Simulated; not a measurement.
```
CELL_PARAMETERS angstrom
      4.07074     0.00000     0.00000
      0.00000     4.07074     0.00000
      0.00000     0.00000    33.52428
ATOMIC_POSITIONS crystal
  Sr 0.00000 0.00000 0.06507
  O  0.50000 0.50000 0.06505
  Zr 0.50000 0.50000 0.12804
  O  0.50000 0.00000 0.12796
  O  0.00000 0.50000 0.12796
  Sr 0.00000 0.00000 0.19106
  O  0.50000 0.50000 0.19103
  Zr 0.50000 0.50000 0.25402
  O  0.50000 0.00000 0.25402
  O  0.00000 0.50000 0.25402
  Sr 0.00000 0.00000 0.31697
  O  0.50000 0.50000 0.31700
  Zr 0.50000 0.50000 0.38000
  O  0.50000 0.00000 0.38007
  O  0.00000 0.50000 0.38007
  Sr 0.00000 0.00000 0.44296
  O  0.50000 0.50000 0.44298
  Zr 0.50000 0.50000 0.50618
  O  0.50000 0.00000 0.50691
  O  0.00000 0.50000 0.50691
  La 0.00000 0.00000 0.57611
  O  0.50000 0.50000 0.56794
  Sc 0.50000 0.50000 0.63104
  O  0.50000 0.00000 0.62491
  O  0.00000 0.50000 0.62491
  La 0.00000 0.00000 0.69857
  O  0.50000 0.50000 0.69223
  Sc 0.50000 0.50000 0.75402
  O  0.50000 0.00000 0.75402
  O  0.00000 0.50000 0.75402
  La 0.00000 0.00000 0.80947
  O  0.50000 0.50000 0.81581
  Sc 0.50000 0.50000 0.87700
  O  0.50000 0.00000 0.88312
  O  0.00000 0.50000 0.88312
  La 0.00000 0.00000 0.93192
  O  0.50000 0.50000 0.94009
  Zr 0.50000 0.50000 0.00186
  O  0.50000 0.00000 0.00112
  O  0.00000 0.50000 0.00112
```

Method: PBE (plane waves to 420 eV, PAW). Scalar-relativistic, without spin–orbit coupling. Its k-point mesh 9×9×1, Fermi–Dirac width 0.05 eV.

Question: This cell holds two materials in layers. Name them, and give its gap.

Answer: A (001) superlattice of 4 unit cells of SrZrO3 and 4 of LaScO3 (both in the cubic perovskite type), in-plane lattice that of LaScO3; the last plane of LaScO3 is replaced by that of SrZrO3, so both interfaces are alike; the cell holds Sr4O24Zr5La4Sc3 (SrZrO3 and LaScO3 held in this type, which need not be the stable form; untilted and non-polar, as the cell's symmetry holds it, where a distortion can lie lower).
* **strain of bulk SrZrO3 held on this lattice, in plane and along the normal**: -2.43 %, then +1.24 %
* **PBE gap of the superlattice by band count**: none, so that it is metallic; by formal charges, the ZrO2 plane in place of a ScO2 plane brings one extra electron per cell, which goes into the conduction bands, so this is doping by the interfaces and not a closed gap of either material
* **band offsets**: not given, since the middle of a layer isn't like its bulk (the averaged potential bends, or planes rumple or pair)
